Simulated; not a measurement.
Consider SrTiO3 in the cubic perovskite structure (space group Pm-3m, No. 221; a = 3.936 Å).

It is then changed as follows: a hydrostatic pressure of 0.3 GPa.

Calculations: plane-wave PAW DFT at the PBE level (unnamed code 420 eV), scalar-relativistic without spin-orbit coupling, earlier PAW set.

Base, band edges from the VBM (valence, conduction): M -0.08, 3.69; R 0.00, 4.34; X -0.72, 2.00; Γ -0.35, 1.85 eV.

Problem. Give the band edges at the high-symmetry points of the new zone, measured from its valence-band maximum.

Solution. 
```json
[
 {"point": "Γ", "valence edge (eV)": "-0.35", "conduction edge (eV)": "1.85"},
 {"point": "X", "valence edge (eV)": "-0.72", "conduction edge (eV)": "2.00"},
 {"point": "M", "valence edge (eV)": "-0.08", "conduction edge (eV)": "3.70"},
 {"point": "R", "valence edge (eV)": "0.00", "conduction edge (eV)": "4.35"}
]
```

The gap is 1.85 eV, indirect, R → Γ.

Load acts through the strain it causes; cell and atoms are relaxed under it. Whether these cells are dynamically stable was not tested. The final runs are not spin-polarised. Many cubic perovskites are stable only at high temperature; tilts and polar distortions were not tested.
